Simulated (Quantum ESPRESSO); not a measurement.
**σyy against uniaxial strain in fcc Pt (space group 225): C12 (Quantum ESPRESSO, PBE)**

```xyz
1
Lattice="0.0000 1.9836 1.9836 1.9539 0.0000 1.9836 1.9539 1.9836 0.0000" Properties=species:S:1:pos:R:3 pbc="T T T"
Pt     0.0000     0.0000     0.0000
```

Method: PBE, GBRV 1.5 ultrasoft (PBE) pseudopotentials (plane waves; Quantum ESPRESSO). Settings: ecutwfc = 52 Ry; ecutrho = 416 Ry; occupations = smearing; smearing = fermi-dirac; degauss = 0.0036749 Ry; potentials = {Pt: pt_pbe_v1.4.uspp.F.UPF}; K_POINTS = automatic 38 38 38 0 0 0; conv_thr = 1e-10 Ry. The cell above is the first row's. The rows stretch one cube axis (x) by the strain ε and hold the other two. Stress is positive in tension. In all rows the k mesh is held.

| ε (%) | σyy (GPa) |
|---|---|
| -1.5 | ? |
| -1.0 | -2.18 |
| -0.5 | -1.01 |
| 0.0 | 0.11 |
| 0.5 | 1.18 |
| 1.0 | 2.22 |
| 1.5 | 3.21 |
| 2.0 | 4.16 |

**Question.** Using a parabola, estimate the missing σyy at ε = -1.5 from the other rows, showing the fit.

**Answer.** Least squares gives σyy = 0.107 + 2.1983·ε - 0.0862·ε². Residuals (row less fit): -0.003, 0.004, 0.003, -0.005, 0.001, -0.001, 0.001; standard error 0.004 (degrees of freedom: 4). The slope at ε = 0, 2.1983 GPa per cent, gives C12 ≈ 100 × 2.1983 = 220 GPa, for the static lattice. At the withheld row, σyy = 0.107 + 2.1983 × (-1.5) - 0.0862 × (-1.5)² = -3.384 GPa. The calculation gives -3.40 GPa, 0.016 GPa below the prediction (0.2 % of the range of σyy in the table). The row lies outside the fitted rows, so this is an extrapolation. From the scatter of the fitted rows alone, a prediction at this place has a standard error of 0.007 GPa, so the miss is 2.4 times that.

Carrying the step between the two nearest rows on in a straight line would have given -3.35, off by 0.05; series whose last step already gives the withheld value aren't shown. The reference cell has the volume at which an earlier scan in this program and functional put its minimum by a fit. The unstrained cell stands at a pressure of -0.11 GPa, and the constants belong to that pressure. Spin polarisation is off. Spin-orbit coupling is off. Without a gap such slopes are sensitive to mesh and smearing. Cutoffs and mesh are single choices, not tested for convergence of this quantity. Series with a scatter that would blur these digits, or in which a gap closes, are not shown. Strain series were run only where this level's volume lies within 10 % of a first guess from the measured size.
